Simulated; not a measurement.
## Energy from pressure between two volumes: BAs (R3m, 2 atoms in the cell)

```
CELL_PARAMETERS angstrom
      0.00000     2.38283     2.38283
      2.38283     0.00000     2.38283
      2.38283     2.38283     0.00000
ATOMIC_POSITIONS crystal
  B  0.00606 0.00606 0.00606
  As 0.25000 0.25000 0.25000
```

Level of theory: PBE (plane waves, PAW).

Settings: basis.ecutwfc = 1010 eV; kpoints.mp_grid.grid = 9 9 9; hamiltonian.xc = pbe; hamiltonian.pseudopotentials = {kind: paw} (the program's default PAW files); scf.occupations.method = fermi_dirac; scf.occupations.width = 0.02 eV. This cutoff ends a ladder whose last two steps agree within 1 meV/atom.

The second cell is the first with its lattice scaled by 0.98, at the same fractional positions.

The starting cell has typed, rounded lattice constants, without a prior relaxation at this level. Its lattice was rescaled by up to half a per cent. One atom was moved a little off its site on purpose. The program's pressure includes its estimate of the finite-basis (Pulay) stress.

| cell | volume (Å³/atom) | pressure (GPa) | F less the first cell's (meV/atom) |
|---|---|---|---|
| first | 13.5294 | 3.97 | 0.00 |
| second | 12.7338 | 14.04 | ? |

### Question
Estimate the energy of the second cell from the pressures, and the bulk modulus between the two volumes.

### Answer
With P = −dF/dV, the trapezoid gives ΔF ≈ −(P₁ + P₂)/2 · ΔV = −(9.005 GPa) · (-0.7956 Å³) = 44.72 meV/atom (1 eV/Å³ = 160.22 GPa). The modulus at fixed fractional positions is B = −ΔP/Δln V = 166 GPa, a mean over the interval; zero pressure lies outside it, so this is not the modulus at equilibrium. P(V) is curved, so the trapezoid lies high by about |ΔV|³·B·(1 + B′)/(12·V̄²) = 1.26 meV/atom for an assumed B′ = 4, which leaves 43.46 meV/atom. The runs gave 43.49 meV/atom, a miss of 0.03 meV/atom. Cases were kept where this miss is small, so the page shows the method and is no test of it.

Left out of this page: 15 runs of the series outside the window shown, repeating another row's setting, or not comparable.

Keys are those of the program.
